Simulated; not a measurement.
**Response to strain in hypothetical Pm-3n Ge**

Start from Ge (space group Pm-3n, No. 223; a = 5.323 Å; a hypothetical phase, not in the database extracts checked). Axes: x, y, z lie along the cube axes.

Strains are applied to the cell and any free atomic positions relax; under biaxial strain the out-of-plane vector relaxes too.

The values are results of Kohn–Sham DFT with the PBEsol functional, run with PAW and 420 eV plane waves, scalar-relativistic without spin-orbit coupling, not measurements.

Notes on the quantities. energy relative to the base: free energy F; pressure: mean of the normal stresses, compression positive.

```tsv
variant	space group	energy relative to the base	pressure	volume per atom
base	Pm-3n (No. 223)	0 meV/atom	0.0 GPa	18.85 Å³
biaxial strain +4.29 %, plane normal [001], relaxed out of plane	P4_2/mmc (No. 131)	+23 meV/atom	-2.8 GPa	19.79 Å³
biaxial strain +0.47 %, plane normal [110], relaxed out of plane	Cccm (No. 66)	-0.7 meV/atom	0.4 GPa	18.77 Å³
biaxial strain +0.97 %, plane normal [110], relaxed out of plane	Cccm (No. 66)	-1.5 meV/atom	0.4 GPa	18.77 Å³
isotropic strain −2.40 %	Pm-3n (No. 223)	+23 meV/atom	6.1 GPa	17.52 Å³
isotropic strain +1.02 %	Pm-3n (No. 223)	+3.8 meV/atom	-2.0 GPa	19.43 Å³
uniaxial strain ε_yy = −1.06 %	P4_2/mmc (No. 131)	+0.6 meV/atom	0.8 GPa	18.65 Å³
uniaxial strain ε_yy = +2.02 %	P4_2/mmc (No. 131)	+1.9 meV/atom	-1.4 GPa	19.23 Å³
uniaxial strain ε_zz = −3.45 %	P4_2/mmc (No. 131)	+8.0 meV/atom	2.8 GPa	18.20 Å³
tensor shear ε_yz = +3.55 %	Cccm (No. 66)	-3.5 meV/atom	0.2 GPa	18.83 Å³
```

Without a gap, meshes like the base's 9×9×9 leave anisotropic stresses uncertain by several tenths of a GPa, and small strain energies with them. Whether these cells are dynamically stable was not tested. Under biaxial strain +0.47 %, plane normal [110], relaxed out of plane, biaxial strain +0.97 %, plane normal [110], relaxed out of plane and tensor shear ε_yz = +3.55 % the cell ends below the base's energy or with stress of the wrong sign: the atoms slid into a distortion or the cell is elastically unstable, so the base is not a stable minimum at this level.
